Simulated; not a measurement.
**Unnamed-code run on KAu5 (P6/mmm, 6 atoms in the cell): self-consistent single point**

Method: LDA (PW92), PAW files made with PBE (plane waves; the unnamed code).

This input was run:

Unnamed-code input:
```yaml
# KAu5
crystal:
  lattice:
    - [5.638806, 0.000000, 0.000000]
    - [-2.819403, 4.883349, 0.000000]
    - [0.000000, 0.000000, 4.445922]
  atoms:
    - { symbol: K, position_ang: [0.000000, 0.000000, 0.000000] }
    - { symbol: Au, position_ang: [2.819406, 1.627781, 0.000000] }
    - { symbol: Au, position_ang: [-0.000003, 3.255568, 0.000000] }
    - { symbol: Au, position_ang: [2.819403, 0.000000, 2.222961] }
    - { symbol: Au, position_ang: [1.409701, 2.441674, 2.222961] }
    - { symbol: Au, position_ang: [-1.409701, 2.441674, 2.222961] }
kpoints:
  mp_grid:
    grid: [6, 6, 6]
hamiltonian:
  xc: lda
  pseudopotentials:
    paw: { folder: ./paw }
    kind: paw
scf:
  occupations:
    method: gaussian
    width: 0.0073 Ry
output:
  forces: true
  eigenvalues: true
  stress: true
```

The program printed (abridged):

```
WARN the atoms were moved onto the symmetric positions of the space group found under crystal.symmetry.tolerance 1.0e-5 (fractional …
WARN basis.ecutwfc = 420 eV, the default
WARN dft: RAYON_NUM_THREADS=1 ignored (pool sized by the plan → 1); use --threads N
Pseudopotentials: kind: paw
Pseudopotential: K, paw, valence charge 9
Pseudopotential: Au, paw, valence charge 19
Crystal: 6 atoms, lattice volume = 122.424 Å³
Basis set: ecut = 420 eV, 2379 PW (Γ)
Bands: 63, of which v1, the nominal top of the filled ones, is band 52 counted from 1 (51 counted from 0)
Symmetry: 24 space group operations
Space group: P6/mmm (ITA 191), of the structure as read, at distance tolerance 5.0e-5 Å
k-points: 28 of 216
PAW frozen core: K, regenerated for the run's functional, and the local potential with it
PAW frozen core: Au, regenerated for the run's functional, and the local potential with it
Initial density: superposition of atomic densities (chi_scale 0.1, normalization cell, long waves kept (reshape's long-wave potential 0.00 eV rms))
Initial wavefunctions: pseudopotential atomic-orbital guess
Eigensolver: davidson
Functional: x = slater, c = lda
SCF iter   1: F=—  HF=-65836.404197 eV  |F-HF|=—  |Δ(HF+E_count)|=         —  Δρ=1.15e-1  dr2=2.67e1  ethr=3.10e-3  ⟨swp⟩=7.2  Hψ=7089  notcnv=0  defer=10
all-band conjugate gradients solve this SCF's bands
preconditioner: auto → LDOS
SCF iter   2: F=—  HF=-65833.639868 eV  |F-HF|=—  |Δ(HF+E_count)|=    2.76e0  Δρ=1.07e-1  dr2=1.28e1  ethr=3.10e-3  ⟨swp⟩=3.6  Hψ=4597  notcnv=0  defer=146
SCF iter   3: F=—  HF=-65829.455885 eV  |F-HF|=—  |Δ(HF+E_count)|=    4.18e0  Δρ=1.09e-2  dr2=1.32e-1  ethr=3.10e-3  ⟨swp⟩=2.8  Hψ=3730  notcnv=0  defer=148
SCF iter   4: F=—  HF=-65829.402851 eV  |F-HF|=—  |Δ(HF+E_count)|=   5.30e-2  Δρ=2.06e-3  dr2=5.05e-3  ethr=1.27e-4  ⟨swp⟩=2.1  Hψ=3026  notcnv=0  defer=146
SCF iter   5: F=—  HF=-65829.401578 eV  |F-HF|=—  |Δ(HF+E_count)|=   1.27e-3  Δρ=5.77e-4  dr2=4.51e-4  ethr=4.86e-6  ⟨swp⟩=2.0  Hψ=2564  notcnv=0  defer=146
SCF iter   6: F=—  HF=-65829.401470 eV  |F-HF|=—  |Δ(HF+E_count)|=   1.08e-4  Δρ=1.57e-4  dr2=3.28e-5  ethr=4.33e-7  ⟨swp⟩=2.1  Hψ=2431  notcnv=0  defer=146
SCF iter   7: F=—  HF=-65829.401467 eV  |F-HF|=—  |Δ(HF+E_count)|=   3.02e-6  Δρ=3.44e-5  dr2=1.42e-6  ethr=3.16e-8  ⟨swp⟩=2.0  Hψ=2369  notcnv=0  defer=146
SCF iter   8: F=-65829.401467 eV  HF=-65829.401467 eV  |F-HF|=3.09e-9  |Δ(HF+E_count)|=   2.29e-7  Δρ=4.18e-6  dr2=2.85e-8  ethr=9.62e-11  ⟨swp⟩=12.2  Hψ=8621  notcnv=0
SCF 1 converged in 8 iterations: F = -65829.401467 eV  dr2 = 2.85e-8
SCF converged after 8 iterations
Free energy (F): -65829.401467 eV
Harris-Foulkes:  -65829.401467 eV  (|F-HF|=3.09e-9)
Internal energy: -65829.394141 eV  (E = F + TS)
E sigma→0 (E₀):  -65829.397804 eV
Entropy (-TS):   -0.007326 eV (-1.221 meV/atom)
Fermi energy:    15.041882 eV
--- Per-component energies (eV) ---
  E_band       = -1574.392111
  E_kinetic    = 3147.980029
  E_local      = -12525.520907  (includes V_loc(G=0)·N_el)
  E_nonlocal   = 539.382733
  E_hartree    = 5387.983714
  E_xc         = -1205.257751
  E_vxc        = -1472.199194  (∫ρ·V_xc dr)
  E_paw        = -47981.320176  (= ΣΔE_a)
  E_vpaw       = -2040.019219  (= ΣTr[D̂ρ^β])
  E_aug_tail   = 0.007341  (compensation charges beyond the density's cutoff)
  E_ewald      = -13195.520355
  E_core_change = 2.871230  (= ΣΔE_core)
  E_smearing   = -0.007326  (= −TS)
  E_closure    = 0.000000  (closes the sum)
  Σ components = -65829.401467   (vs F -65829.401467, Δ=0.00e0)
--- Forces (eV/Å), atoms counted from 1 ---
  atom   1  K      0.00000000     0.00000000     0.00000000
   [... zero for the other atoms too ...]
  max |Σ_I F_I| component: 4.63e-18 eV/Å
--- Stress (GPa, compression-positive) ---
       -1.938476       0.000000       0.000000
        0.000000      -1.938476       0.000000
        0.000000       0.000000      -1.071043
  P = ⅓ Tr σ = -1.6493 GPa (-16.493 kbar)
  The stress holds the Pulay correction. Without it, at fixed plane waves, as pw.x and ABINIT print it: P = -1.6825 GPa
--- Band table (eV; the first three rows and the last of 28) ---
  k-point 0: bands = ["-90.7436", "-90.7345", "-90.7345", "-90.5692", "-90.5690", "-42.1549", "-42.0917", "-42.0156", "-42.0156", "-41.9575", "-41.9575", "-41.8951", "-41.8839", "-41.8839", "-41.8406", "-41.7820", "-41.7642", "-41.7642", "-41.7359", [...]
  k-point 1: bands = ["-90.7435", "-90.7345", "-90.7345", "-90.5694", "-90.5690", "-42.1691", "-42.0728", "-42.0133", "-42.0133", "-41.9670", "-41.9670", "-41.8838", "-41.8838", "-41.8804", "-41.8406", "-41.8016", "-41.7545", "-41.7545", "-41.7384", [...]
  k-point 2: bands = ["-90.7432", "-90.7345", "-90.7345", "-90.5696", "-90.5690", "-42.1940", "-42.0227", "-42.0086", "-42.0086", "-41.9838", "-41.9838", "-41.8834", "-41.8834", "-41.8546", "-41.8531", "-41.8406", "-41.7437", "-41.7437", "-41.7373", [...]
  k-point 27: bands = ["-90.7388", "-90.7388", "-90.7345", "-90.5694", "-90.5694", "-42.1073", "-42.1073", "-41.9916", "-41.9847", "-41.9847", "-41.9780", "-41.9117", "-41.8787", "-41.8787", "-41.8528", "-41.8528", "-41.7450", "-41.7381", [...]
```

The run converged in 8 iterations.

The starting cell comes from a database of computed structures (which also holds hypothetical and non-ambient phases and stackings), without a prior relaxation at this level. Its lattice was rescaled by a random factor within 2.5 % of one. Spin-orbit coupling is off. The unnamed code's pressure includes its estimate of the finite-basis (Pulay) stress.
